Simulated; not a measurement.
# Computed paths: In-vacancy pair in silicon, charge state -1

Defect migration in silicon: In-vacancy pair (In on one host Si site, one Si site vacant), charge state -1. Computed with PBE, PAW (plane waves to 420 eV).

Cell of 216 host sites held at the relaxed PBE lattice; one k-point at (0.250, 0.250, 0.250); Fermi-Dirac width 0.01 eV, spin-restricted (spin polarisation would lower the lowest site by about 0.07 eV, with a moment of about 2.2 μB, but not the route's start or saddle); finite-size errors left in. Static, classical nuclei. The charge state is imposed; whether it is stable for some Fermi level was not computed. Forms of the defect that were not tried may lie lower. On the k-point mesh the defect's levels are only partly filled at one site or more.

Barriers: single points on a 2×2×2 k-point mesh shifted by half a step at the bands' geometries (they differ from the bands' own by up to 0.10 eV, and are uncertain by about as much).

```tsv
Route	Start site over the lowest site run (eV)	Hop (Å)	Forward barrier (eV)	Backward barrier (eV)	Neighbours at the start	Neighbours at the saddle	Saddle order	Forward, on the band's own sampling (eV)
a nearby Si atom hops onto the vacant site (In-vacancy distance between ideal sites 3.87 → 5.96 Å)	1.12	1.76	0.50	0.23	2 Si at 2.38, Si at 2.53, Si at 2.65 Å	Si at 2.51, Si at 2.63, Si at 2.67, Si at 2.71, Si at 2.82, Si at 2.86 Å	first order	0.60
```

Paths come from climbing-image nudged elastic band runs.  
